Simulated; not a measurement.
Cell and atoms of amorphous Si$_{27}$O$_{24}$N$_{20}$:

```
N20O24Si27
1.0
    9.55099     0.00000     0.00000
    0.00000     9.55099     0.00000
    0.00000     0.00000     9.55099
Si O N
27 24 20
Cartesian
  1.75099   2.33115   3.57349
  1.10630   9.02437   8.49817
  5.71572   1.24910   2.70341
  8.13752   3.61126   6.10959
  1.98033   9.28644   1.67364
  8.77697   9.25240   1.08188
  4.32228   0.29364   5.52464
  6.97514   8.32596   3.00158
  5.45352   2.53847   5.00736
  6.11295   1.96859   7.73678
  4.80774   2.48759   0.88274
  3.81543   3.97371   8.71458
  6.14813   7.45892   6.62613
  2.10261   7.23163   6.32456
  1.74412   3.77460   6.33327
  2.77175   6.73806   9.50150
  6.79109   4.39411   1.90772
  4.29813   7.29886   2.37464
  9.10841   2.62895   1.52866
  1.41298   0.64474   5.77655
  2.11802   4.18518   1.49001
  8.84521   8.27761   5.31091
  7.54000   8.67123   8.30448
  5.64426   6.18793   9.36453
  7.14128   5.90998   4.47797
  8.30923   1.39299   4.14615
  3.32825   4.89715   4.29977
  8.20843   5.07882   5.41600
  2.26959   0.99155   2.74113
  4.82903   0.86777   1.32691
  2.60387   3.55751   7.69214
  1.81556   5.61969   0.73603
  0.53023   7.41995   5.89721
  0.00930   2.26671   3.28167
  1.02273   3.08259   1.02605
  4.59608   3.94947   4.83859
  3.69022   6.22148   3.43853
  7.52652   8.20866   1.46573
  6.51928   4.92802   0.33090
  6.01534   6.16124   5.72269
  5.13931   8.54482   6.07083
  0.14914   3.56196   6.63744
  6.77811   0.56191   8.27647
  7.70722   8.32283   6.59470
  5.26194   6.93781   1.16081
  8.37837   4.03273   1.79501
  1.84878   0.30178   0.14219
  0.46631   8.78075   2.07906
  0.99888   0.59901   7.34214
  5.31866   8.28179   3.21016
  7.24206   3.15326   7.39728
  7.32424   2.59478   4.90977
  7.17647   0.47123   3.28576
  2.07074   7.56497   8.09640
  9.06507   8.59211   9.01344
  2.37229   5.42290   5.70315
  3.51287   3.59002   0.81198
  9.38851   0.31717   4.99678
  5.06871   1.63518   6.42913
  5.09500   2.78704   8.79064
  7.88305   7.48189   4.18561
  2.99397   7.90265   1.40521
  1.93067   2.25044   5.28937
  2.70346   8.99907   5.60129
  6.46513   5.50127   3.07281
  2.28410   3.93749   3.21653
  5.93055   2.88545   2.12724
  4.07978   5.73113   8.72584
  6.38970   7.34109   8.31268
  8.44337   1.30220   0.91648
  4.70459   1.26119   4.08366
```

Methods: PBE, scalar-relativistic without spin-orbit coupling; r2SCAN, scalar-relativistic without spin-orbit coupling; HSE06, scalar-relativistic without spin-orbit coupling. Neutral PBE cell, which sets geometry, pressure and energy: sampling: a 2×2×2 Γ-centred mesh; Fermi-Dirac width 0.02 eV; no spin polarisation. Exact exchange is cut at the faces of this 10 Å cell, which leaves hybrid gaps a finite-size error.

It comes from a melt-quench run on a machine-learned potential (CHGNet), relaxed afterwards by DFT. O and N atoms were pushed apart during the dynamics, to hinder bonds among them. The hot cell started wider than the set density and was brought back towards it in steps. It is the lowest in DFT energy of 2 quenches. It is a model cell: composition and starting density were chosen by hand, and all elements were melted together. No dispersion term was used. The quench was far faster than any real one, so the model tends to hold more defects than a real film. One small periodic cell is one sample of the glass; other quenches scatter about these values. The volume was held where the preparation left it.

**Question.** Give the pressure and the spacing of the highest filled and lowest empty levels.

**Answer.** 
| Property | Result |
|---|---|
| Pressure on a 2×2×2 Γ-centred mesh | 1.42 GPa |
| Largest force and stress component on that mesh (the relaxation ran on the zone centre alone) | 0.14 eV/Å and 6.1 GPa |
| Gap between localised states on a 2×2×2 Γ-centred mesh (PBE) | 1.73 eV |
| Gap between localised states at the zone centre (PBE) | 1.77 eV |
| Gap between localised states at the zone centre (r2SCAN) | 2.24 eV |
| Gap between localised states at the zone centre (HSE06) | 3.16 eV |
| Distance between the nearest levels spread over more than a fifth of the atoms or a third of the atoms of their main element (six at least) (PBE, zone centre) | 3.57 eV |

**Question.** At PBE and the zone centre, how localised are the states just below and above the Fermi level (participation number: the atoms over which a state spreads)?

**Answer.** The highest filled state is spread over 2.8 atoms' worth, largest on N70, with weights by element (charge in smoothed Voronoi cells) N 0.82, Si 0.12, O 0.06. The lowest empty state is spread over 7.0 atoms' worth, largest on Si14, with weights by element (charge in smoothed Voronoi cells) Si 0.55, N 0.35, O 0.10.

At PBE the levels at both edges of the gap are localised (band-tail or defect states), and the nearest spread-out levels lie 3.6 eV apart at the zone centre.

Neighbours within Si-Si 2.60 Å, Si-O 2.00 Å, Si-N 2.14 Å, O-O 1.58 Å, O-N 1.64 Å, N-N 1.70 Å count as bonded. Two cations that share two anions don't count as bonded, nor two that share one unless they lie closer than Si-Si 2.38 Å.

Added carriers, by PBE, scalar-relativistic without spin-orbit coupling on the zone centre alone. Charged cells keep the cell fixed and stand in a uniform background, with no image correction, at a width of 0.01 eV; where the count is odd the moment is locked at 1 μB, unless the neutral cell bore moments. Each starts from the undistorted neutral geometry alone. PBE's self-interaction favours spread-out carriers, so it can miss traps that a hybrid finds.

**Question.** What happens at PBE when the cell takes an extra electron and the atoms relax?

**Answer.** Relaxation lowers the charged cell by 0.78 eV. The largest moves are N56 0.30 Å, Si14 0.30 Å, N64 0.20 Å, O33 0.17 Å. The level that holds the added charge spreads over 4.5 atoms' worth, most on Si14 (weight 0.42): a localised (trapped) carrier, which neighbours of that atom can share. Bonds broken: Si14-N56. Made neutral again at that geometry, the cell lies +0.91 eV from the neutral start (a closed shell was imposed there, with levels 0.15 eV apart, so this is an upper bound).

**Question.** What happens at PBE when the cell takes a hole and the atoms relax?

**Answer.** Relaxation lowers the charged cell by 0.29 eV. The largest moves are N70 0.19 Å, N53 0.15 Å, Si6 0.14 Å, O38 0.10 Å. The level that was emptied spreads over 3.2 atoms' worth, most on N70 (weight 0.51): a localised (trapped) carrier, which neighbours of that atom can share. No bond crosses its cut-off with a change of over 0.15 Å. Made neutral again at that geometry, the cell lies +0.71 eV from the neutral start (a closed shell was imposed there, with levels 0.27 eV apart, so this is an upper bound).

A PBE run started with 1 μB on atoms that lack a bond or may hold spare charge lost its moments; other starts weren't tried.
